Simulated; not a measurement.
S on an anion site across 6 hosts. All values below come from PBE, PAW (plane waves to 420 eV). Charged cells are image-corrected; levels hold to tenths of an eV, spin–orbit coupling is left out, only levels at least 0.1 eV inside the gap count (those within 0.2 eV of an edge may still be shallow), and each defect is the lowest state found from one start.

```
host                site at the start       sites, k-points  gap (eV)  localised charge states  levels above the VBM (eV)
---------------  --------------------  --------------------  --------  -----------------------  -------------------------
rock-salt MgO              the O site     64, 2×2×2 shifted      4.46                        0         none; 0 throughout
monoclinic HfO2  the O(1,3-fold) site     96, 2×2×2 shifted      4.04                    +1, 0                (+1/0) 0.67
rock-salt LiF              the F site     64, 2×2×2 shifted      8.83                +1, 0, −1   (+1/0) 2.14; (0/−1) 3.45
rutile SnO2                the O site     72, 2×2×2 shifted      0.68                        0         none; 0 throughout
corundum                   the O site  120, 2×2×2 Γ-centred      5.85                    +1, 0                (+1/0) 0.88
zinc-blende BN             the N site     64, 2×2×2 shifted      4.46                       +1        none; +1 throughout
```

The lowest level as a share of the gap: corundum: 0.88 / 5.85 = 0.15; monoclinic HfO2: 0.67 / 4.04 = 0.17; rock-salt LiF: 2.14 / 8.83 = 0.24. No level in rock-salt MgO, rutile SnO2, zinc-blende BN.
